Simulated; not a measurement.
Take Ga2O3 (space group C2/m, No. 12; a = 12.2557 Å, b = 3.0391 Å, c = 5.8084 Å, α = 90.00°, β = 103.81°, γ = 90.00°) as the base.

Method: r2SCAN, scalar-relativistic without spin-orbit coupling.

For the base:

- Smallest direct gap: 3.05 eV
- Volume per atom: 10.50 Å³

One thing is altered: a hydrostatic pressure of 30 GPa.

What does the calculation give for the smallest direct gap after the change?

The smallest direct gap rises by 1.06 eV (3.05 eV → 4.11 eV).

What happens to the volume per atom?

The volume per atom falls by 1.617 Å³ (10.50 Å³ → 8.89 Å³).

Load acts through the strain it causes; cell and atoms are relaxed under it. Stability against distortions was not tested. The β-Ga2O3 cell does not shrink evenly: a falls from 12.26 to 10.50 Å and b from 3.04 to 2.89 Å, while c grows from 5.81 to 6.06 Å. Both changes therefore belong to a strongly distorted structure of the same space group, not to β-Ga2O3 that is merely squeezed. No other phases were tried under pressure.
